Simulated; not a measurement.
Base system: ZnS in the wurtzite structure (space group P6_3mc, No. 186; a = 3.845 Å, c = 6.305 Å). Axes: x lies along a and z along c of the hexagonal cell.

It is then changed as follows: tensor shear ε_xz = +2.00 % (engineering shear γ = 0.0400), atoms relaxed at fixed cell.

Calculations: PBE (plane waves to 420 eV, PAW, without spin-orbit coupling).

**Question.** Give the band edges at the high-symmetry points of the new zone, measured from its valence-band maximum.

**Answer.** 
```
point  valence edge (eV)  conduction edge (eV)
-----  -----------------  --------------------
Γ                   0.00                  2.02
Y                  -0.89                  3.63
M                  -1.54                  3.48
A                  -0.47                  3.42
L₂                 -1.48                  3.38
V₂                 -0.89                  3.63
```

The gap is 2.02 eV, direct at Γ.

The cells carry an imposed strain or load. No phonon test of stability was made. Labels are those of the standard path for the cell's own space group.

The program is a first-principles code.
